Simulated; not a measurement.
System: cubic perovskite RbZnF₃. Method: PBEsol (plane waves, PAW).

Run with plane-wave cutoff 520 eV, 8×8×8 k mesh, Fermi–Dirac smearing 0.01 eV, scalar-relativistic PAW data made under PBE.

Equation-of-state points:

```tsv
V (Å³/atom)	E − E_lowest (meV/atom)
13.010	13.80
13.287	5.88
13.564	1.41
13.841	0.00
14.118	1.32
14.394	5.06
14.671	10.96
```

Q: Estimate the bulk modulus and its pressure derivative from these points.

A: V0 = 13.840 Å³/atom, B0 = 78.8 GPa, B′ = 4.8 (fit to the energies at full precision).

Measured, for comparison: equilibrium volume per atom 14.01 Å³/atom (temperature not stated, not corrected to a static lattice; as tabulated in Moreira and Dias (2007), arXiv:cond-mat/0703451). Computed (rounded) less measured: equilibrium volume per atom -1.2 %. A static lattice is as a rule a little smaller and stiffer than an uncorrected measurement, which can account for part of this.

Static lattice: no zero-point or thermal effects.

The program is an electronic-structure code.
